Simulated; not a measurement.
## GaSb: biaxial strain +0.83 %, plane normal [111], relaxed out of plane

The parent structure is GaSb in the zinc blende structure (space group F-43m, No. 216; a = 6.213 Å). Axes: x, y, z lie along the cube axes.

Now apply this change: tensile biaxial strain of 0.83 % in the plane normal to [111], as in epitaxy on a mismatched substrate; the out-of-plane cell vector and the atoms relax.

Level of theory: PBE, PAW, cutoff 420 eV, scalar-relativistic without spin-orbit coupling. k-mesh 13×13×13 (Γ-centred); smearing 0.05 eV (Fermi–Dirac).

The shortest interatomic distance is nearly the same (2.690 Å against 2.692 Å) and the energy rises by 1.3 meV/atom. The pressure (mean of the normal stresses, compression positive) goes from zero to -0.6 GPa and the band gap stays zero. The valley order (the lowest conduction-band minima on the path, energy above the VBM, named in the base's zone) comes out as Γ 0.03 eV; L along [111] 0.17 eV; L along [1-1-1] 0.30 eV; a point along [001], about 0.9 Å⁻¹ from Γ 0.92 eV and the out-of-plane strain amounts to -0.35 % (rough). The mean in-plane stress (compression positive) is -0.8 GPa (rough).

Final structure (turned so that z lies along the plane normal):

```yaml
crystal:
  lattice:
    - [4.43002, 0.00000, 0.00000]
    - [2.21501, 3.83651, 0.00000]
    - [2.21501, -1.27884, 3.57459]
  atoms:
    - { symbol: Ga, position: [0.00107, 0.99947, 0.99840] }
    - { symbol: Sb, position: [0.49893, 0.25053, 0.75160] }
```

Without a gap, meshes like the base's 13×13×13 leave anisotropic stresses uncertain by several tenths of a GPa, and small strain energies with them. Spin-orbit coupling, missing from the scalar runs, can matter with Sb. Stability against distortions was not tested. All final runs are without spin polarisation. Gaps under 0.05 eV, about the width of the smearing, are given as zero. The zero or small gap of GaSb can change with the level of theory.
